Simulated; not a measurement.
System: Cl vacancy in LaCl3 (P6_3/m) (charge state +1). The step: one Cl atom jumps into the vacancy from a nearby Cl site; the atom moves 3.34 Å along (0.51, 0.29, 0.00) of the unit cell; the moving atom starts with neighbours Cl at 3.31, 2 Cl at 3.36, 2 Cl at 3.40, 2 Cl at 3.53; 2 La at 2.94, La at 3.07 Å and ends with 2 Cl at 3.29, Cl at 3.31, 2 Cl at 3.52, 2 Cl at 3.55; 2 La at 2.92, La at 3.02 Å. DFT values are from the program (plane-wave PAW, 420 eV unless said) in a cell of 64 host sites, spin-restricted, static, with no finite-size correction. The charge state is imposed; whether it is stable for some Fermi level was not computed. Forms of the defect that were not tried may lie lower. For the PBE band: the program found a first-order saddle point.

| Level | Forward barrier (eV) | Cost of the band or of the saddle's single point |
|---|---|---|
| CHGNet universal potential (has no charge state), its own band | 0.41 | - |
| PBE, the Γ point alone, band relaxed | 0.54 | roughly 60 core-minutes |
| PBE, a 2×2×2 k-point mesh shifted by half a step along c, same geometries | 0.54 | about 8 core-minutes (a rough figure) |
| r2SCAN at 500 eV, the Γ point alone, same geometries | 0.62 | roughly 4 core-minutes |

The program is a code for electronic structure.
